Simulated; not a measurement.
## Response to strain in PtS2

Start from PtS$_{2}$ in the CdI2 type structure (space group P-3m1, No. 164; layered; relaxed with 0.1 eV smearing).

```
PtS2
1.0
    3.55954     0.00000     0.00000
   -1.77977     3.08266     0.00000
    0.00000     0.00000     4.38228
Pt S
1 2
Cartesian
  0.00000   0.00000   0.00000
  1.77977   1.02755   1.18919
  0.00000   2.05510   3.19309
```

Strains are applied to the cell and any free atomic positions relax.

Calculations: PBEsol-D3(BJ) (PAW, scalar-relativistic without spin-orbit coupling).

Computed cases, in order: isotropic strain −2.43 %; isotropic strain −1.66 %; the unstrained base; isotropic strain +4.66 %; isotropic strain +5.88 %.

Question: Between which two neighbouring cases does the band gap open or close?

Answer: Between isotropic strain +4.66 % (zero) and isotropic strain +5.88 % (0.07 eV). The whole series: isotropic strain −2.43 %: zero; isotropic strain −1.66 %: zero; the unstrained base: zero; isotropic strain +4.66 %: zero; isotropic strain +5.88 %: 0.07 eV.

With Pt present, leaving out spin-orbit coupling can change the band edges. Whether these cells are dynamically stable was not tested. The final runs are not spin-polarised. PBEsol-D3(BJ) pulls the layers of PtS2 much closer together here than they are in the real crystal, which is a semiconductor. The zero gap of the unstrained base is thus a failure of the method, not a property of the material, and the strain at which the gap opens holds only for this overbound structure.
